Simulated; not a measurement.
Consider this model of amorphous Zr$_{20}$O$_{42}$Ge.

```yaml
crystal:
  lattice:
    - [9.38355, 0.19524, 0.06591]
    - [0.19524, 9.35658, 0.00073]
    - [0.06591, 0.00073, 9.28257]
  atoms:
    - { symbol: Zr, position: [0.15820, 0.03575, 0.70906] }
    - { symbol: Zr, position: [0.32065, 0.87505, 0.00509] }
    - { symbol: Zr, position: [0.48943, 0.28891, 0.28865] }
    - { symbol: Zr, position: [0.17499, 0.26499, 0.01429] }
    - { symbol: Zr, position: [0.86739, 0.70227, 0.28153] }
    - { symbol: Zr, position: [0.91667, 0.99867, 0.98105] }
    - { symbol: Zr, position: [0.78456, 0.19370, 0.55949] }
    - { symbol: Zr, position: [0.55103, 0.66092, 0.42107] }
    - { symbol: Zr, position: [0.48570, 0.52167, 0.03617] }
    - { symbol: Zr, position: [0.68431, 0.59556, 0.75128] }
    - { symbol: Zr, position: [0.10181, 0.64112, 0.04230] }
    - { symbol: Zr, position: [0.12135, 0.24448, 0.42271] }
    - { symbol: Zr, position: [0.69357, 0.27960, 0.89435] }
    - { symbol: Zr, position: [0.84239, 0.28925, 0.21378] }
    - { symbol: Zr, position: [0.90356, 0.80935, 0.62396] }
    - { symbol: Zr, position: [0.03762, 0.42505, 0.70635] }
    - { symbol: Zr, position: [0.58606, 0.95985, 0.74019] }
    - { symbol: Zr, position: [0.17694, 0.83584, 0.37870] }
    - { symbol: Zr, position: [0.33034, 0.71151, 0.68575] }
    - { symbol: Zr, position: [0.40166, 0.34657, 0.66870] }
    - { symbol: O, position: [0.08530, 0.27636, 0.20991] }
    - { symbol: O, position: [0.75040, 0.98590, 0.57997] }
    - { symbol: O, position: [0.06296, 0.43654, 0.49767] }
    - { symbol: O, position: [0.50033, 0.07348, 0.28292] }
    - { symbol: O, position: [0.57035, 0.18350, 0.67878] }
    - { symbol: O, position: [0.08746, 0.45146, 0.94144] }
    - { symbol: O, position: [0.24312, 0.92865, 0.19799] }
    - { symbol: O, position: [0.52134, 0.80555, 0.59932] }
    - { symbol: O, position: [0.35096, 0.33947, 0.10778] }
    - { symbol: O, position: [0.33636, 0.70250, 0.44650] }
    - { symbol: O, position: [0.95699, 0.85243, 0.41137] }
    - { symbol: O, position: [0.35761, 0.94863, 0.77801] }
    - { symbol: O, position: [0.78665, 0.03260, 0.16474] }
    - { symbol: O, position: [0.91932, 0.17090, 0.38475] }
    - { symbol: O, position: [0.86236, 0.49915, 0.21942] }
    - { symbol: O, position: [0.76388, 0.66506, 0.48796] }
    - { symbol: O, position: [0.23444, 0.24468, 0.77380] }
    - { symbol: O, position: [0.90926, 0.23063, 0.99830] }
    - { symbol: O, position: [0.14365, 0.05050, 0.96255] }
    - { symbol: O, position: [0.47649, 0.67066, 0.85681] }
    - { symbol: O, position: [0.24865, 0.51475, 0.69888] }
    - { symbol: O, position: [0.52077, 0.51554, 0.25991] }
    - { symbol: O, position: [0.67921, 0.29624, 0.39542] }
    - { symbol: O, position: [0.52651, 0.52035, 0.60156] }
    - { symbol: O, position: [0.20165, 0.04671, 0.48981] }
    - { symbol: O, position: [0.92865, 0.78834, 0.06626] }
    - { symbol: O, position: [0.18108, 0.76152, 0.88307] }
    - { symbol: O, position: [0.52725, 0.93754, 0.00989] }
    - { symbol: O, position: [0.14056, 0.81580, 0.61355] }
    - { symbol: O, position: [0.08950, 0.66518, 0.26059] }
    - { symbol: O, position: [0.49009, 0.37185, 0.86843] }
    - { symbol: O, position: [0.00587, 0.20569, 0.63989] }
    - { symbol: O, position: [0.64056, 0.29093, 0.10986] }
    - { symbol: O, position: [0.64647, 0.78951, 0.25381] }
    - { symbol: O, position: [0.32030, 0.66376, 0.09127] }
    - { symbol: O, position: [0.96880, 0.95725, 0.77138] }
    - { symbol: O, position: [0.34415, 0.30057, 0.45634] }
    - { symbol: O, position: [0.73516, 0.79894, 0.78505] }
    - { symbol: O, position: [0.73217, 0.06781, 0.87545] }
    - { symbol: O, position: [0.69732, 0.51766, 0.95109] }
    - { symbol: O, position: [0.92253, 0.61137, 0.72442] }
    - { symbol: O, position: [0.79158, 0.37042, 0.71465] }
    - { symbol: Ge, position: [0.61501, 0.96468, 0.17736] }
```

Methods: PBE, scalar-relativistic without spin-orbit coupling; r2SCAN, scalar-relativistic without spin-orbit coupling; HSE06, scalar-relativistic without spin-orbit coupling. Neutral PBE cell, relaxed on the zone centre alone; sampling for its pressure and energy: a 2×2×2 Γ-centred mesh; Fermi-Dirac width 0.02 eV; no spin polarisation. Exact exchange is cut at the faces of this 9 Å cell, which leaves hybrid gaps a finite-size error.

A CHGNet melt-quench gave the starting glass, which DFT then relaxed. O atoms were pushed apart during the dynamics, to hinder bonds among them. The hot cell started wider than the set density and was brought back towards it in steps. It is the lowest in DFT energy of 2 quenches. It is a model cell: composition and starting density were chosen by hand, and all elements were melted together. No dispersion term was used. The quench was far faster than any real one, so the model tends to hold more defects than a real film. One small periodic cell is one sample of the glass; other quenches scatter about these values. The volume was held where the preparation left it and the shape relaxed. Cycles of charging lowered its energy after that relaxation.

Task: Give the pressure and the spacing of the highest filled and lowest empty levels.

Result: 
```json
{
  "Pressure on a 2×2×2 Γ-centred mesh": "2.72 GPa",
  "Largest force and stress component on that mesh (the relaxation ran on the zone centre alone)": "0.11 eV/Å and 3.2 GPa",
  "Level gap on a 2×2×2 Γ-centred mesh (PBE)": "3.58 eV",
  "Level gap at the zone centre (PBE)": "3.77 eV",
  "Level gap at the zone centre (r2SCAN)": "4.25 eV",
  "Level gap at the zone centre (HSE06)": "5.36 eV",
  "Distance between the nearest levels spread over more than a fifth of the atoms or a third of the atoms of their main element (six at least) (PBE, zone centre)": "3.99 eV"
}
```

Task: At PBE and the zone centre, how localised are the states just below and above the Fermi level (participation number: the atoms over which a state spreads)?

Result: The highest filled state is spread over 6.1 atoms' worth, largest on O55, with weights by element (charge in smoothed Voronoi cells) O 0.95, Zr 0.05, Ge 0.00. The lowest empty state is spread over 24.3 atoms' worth, largest on Zr16, with weights by element (charge in smoothed Voronoi cells) Zr 0.63, O 0.37, Ge 0.00.

At PBE the levels at the filled edge of the gap are localised (band-tail or defect states).

Cut-offs for bonds: Zr-Zr 3.41 Å, Zr-O 2.82 Å, Zr-Ge 3.03 Å, O-O 1.58 Å, O-Ge 2.23 Å, Ge-Ge 2.81 Å. Two cations that share two anions don't count as bonded, nor two that share one unless they lie closer than Zr-Zr 3.32 Å, Zr-Ge 2.94 Å, Ge-Ge 2.57 Å.

Added carriers, by PBE, scalar-relativistic without spin-orbit coupling run with an electronic-structure code on the zone centre alone. Charged cells keep the cell fixed and stand in a uniform background, with no image correction, at a width of 0.01 eV; where the count is odd the moment is locked at 1 μB, unless the neutral cell bore moments. Each starts from the undistorted neutral geometry alone. PBE's self-interaction favours spread-out carriers, so it can miss traps that a hybrid finds.

Task: What happens at PBE when the cell takes an extra electron and the atoms relax?

Result: Relaxation lowers the charged cell by 0.30 eV. The largest moves are O37 0.21 Å, O23 0.20 Å, O57 0.18 Å, Zr20 0.12 Å. The level that holds the added charge spreads over 10.4 atoms' worth, most on Zr12 (weight 0.18): a partly localised carrier. No bond crosses its cut-off with a change of over 0.15 Å (metal-metal contacts aside). Made neutral again at that geometry, the cell lies +0.65 eV from the neutral start.

Task: What happens at PBE when the cell takes a hole and the atoms relax?

Result: Relaxation lowers the charged cell by 0.33 eV. The largest moves are O35 0.30 Å, Zr11 0.27 Å, O55 0.21 Å, O47 0.20 Å. The level that was emptied spreads over 3.1 atoms' worth, most on O47 (weight 0.40): a localised (trapped) carrier, which neighbours of that atom can share. Bonds formed: Zr11-O35. Made neutral again at that geometry, the cell lies +1.03 eV from the neutral start.
